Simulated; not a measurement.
Response to strain in KBr

Take KBr in the rock salt structure (space group Fm-3m, No. 225; a = 6.5491 Å) as the base. Axes: x, y, z lie along the cube axes.

Strains are applied to the cell and any free atomic positions relax; under biaxial strain the out-of-plane vector relaxes too.

Method: PBEsol, PAW, 420 eV (without spin-orbit coupling).

Candidates:
(a) biaxial strain −2.00 %, plane normal [001], relaxed out of plane
(b) biaxial strain +1.00 %, plane normal [001], relaxed out of plane
(c) biaxial strain +2.50 %, plane normal [001], relaxed out of plane
(d) biaxial strain −3.00 %, plane normal [001], relaxed out of plane
(e) biaxial strain −0.50 %, plane normal [001], relaxed out of plane

Base values:

Band gap: 4.34 eV

Order them by band gap, lowest first.

(c) biaxial strain +2.50 %, plane normal [001], relaxed out of plane (4.22 eV), (b) biaxial strain +1.00 %, plane normal [001], relaxed out of plane (4.29 eV), (e) biaxial strain −0.50 %, plane normal [001], relaxed out of plane (4.36 eV), (a) biaxial strain −2.00 %, plane normal [001], relaxed out of plane (4.42 eV), (d) biaxial strain −3.00 %, plane normal [001], relaxed out of plane (4.46 eV)

No phonon test of stability was made.
